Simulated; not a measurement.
Consider BN in the zinc blende structure (space group F-43m, No. 216; a = 3.606 Å). Axes: x, y, z lie along the cube axes.

Structures relaxed with the program, PBEsol, PAW, cutoff 420 eV, scalar-relativistic without spin-orbit coupling.

Base:

Simulated powder pattern, Co Kα, λ = 1.79026 Å (kinematic, ideal powder, no thermal factors, no anomalous dispersion; the 10 strongest lines at most, above 2 %, up to 2θ = 90°):

```csv
2θ (°),I/Imax (%),hkl
50.93,100,(111)
59.54,4.8,(200)
89.20,42,(220)
```

The change: biaxial strain +1.84 %, plane normal [001], relaxed out of plane (Cartesian); in-plane vectors clamped, the third vector and the atoms free.

Q: Where do the lines fall after the change?

A: 
Simulated powder pattern, Co Kα, λ = 1.79026 Å (kinematic, ideal powder, no thermal factors, no anomalous dispersion; the 10 strongest lines at most, above 2 %, up to 2θ = 90°):

```csv
2θ (°),I/Imax (%),hkl
50.44,100,(111)
58.36,3.3,(200)
87.18,14,(202)
88.68,27,(220)
```

The indices refer to the base's conventional cell; one index is shown for lines that coincide. The space group is now I-4m2 (No. 119).

No phonon test of stability was made.
